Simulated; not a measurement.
# MD summary: PbTiO$_{3}$ near 1440 K

System: PbTiO3 (tetragonal perovskite), cell Ti18Pb18O54, started from the crystal, above the temperature where the real material changes phase or loses its order [in the run: it stayed crystalline; mean temperature 1447 K (target 1440 K); density 6.86 g/cm³, volume +16 % from the start crystal's; under uneven stress (diagonal components 1.3 GPa apart); cell edges 0, +3, +14 % from the start crystal's; the real crystal is cubic at this temperature, while the run keeps a strongly elongated tetragonal cell; PBE is known to overstate the tetragonality of PbTiO3].

Method: PBE (plane waves, PAW).

```json
{
  "number_of_atoms": "90",
  "time_step": "1.5 fs; target pressure 0 GPa",
  "sampled_time": "3.1 ps (NVE); in preparation the cell's angles were held",
  "plane_wave_cutoff": "420 eV",
  "k-points": "Γ only",
  "Fermi-Dirac width": "0.124 eV",
  "spin": "not polarised; no spin-orbit coupling"
}
```

| Property | Result |
|---|---|
| mean temperature | 1447 ± 9 K |
| mean pressure | 0.19 ± 0.16 GPa |
| volume per atom | 14.7 Å³ |
| density | 6.86 g/cm³ |
| first peak of g(O-O) | 2.87 Å, height 2.9 |
| Ti-O-Ti angle | mean 153°, spread 12°, most frequent near 154° |
| O-Ti-O angle | mean 106°, spread 26°, most frequent near 92° |
| state | no diffusion is seen within 3.1 ps, and the crystal keeps its order |
| mean vibrational (phonon) frequency | 8.4 THz |
| list of vibrational (phonon) peaks (above a quarter of the tallest; of peaks within two resolution widths the taller alone) | 1.6, 3.7, 5.6, 7.4, 9.3, 11.8 THz (resolution 0.7 THz) |
| Kohn-Sham gap at the supercell's Γ point, along the run | mean 1.76 eV, spread 0.23, from 1.00 to 2.28 eV |

Preparation at the same level, by Langevin dynamics: warm 0.06 ps from 2880 K down to 1440 K; settle 1.18 ps at 1440 K, volume free; hold 0.14 ps at 1440 K. A crystal that survives a few picoseconds in a small periodic cell needn't be the stable phase at this temperature. On the run's last frame a denser k-mesh moved the forces by 0.027 eV/Å rms, the static pressure by -0.04 GPa and the free energy by -2 meV/atom, which is about how far such values are converged. Warnings of the run: stress scf threshold loose, symmetry auto disabled.

Averages come from a short run of a small periodic cell.
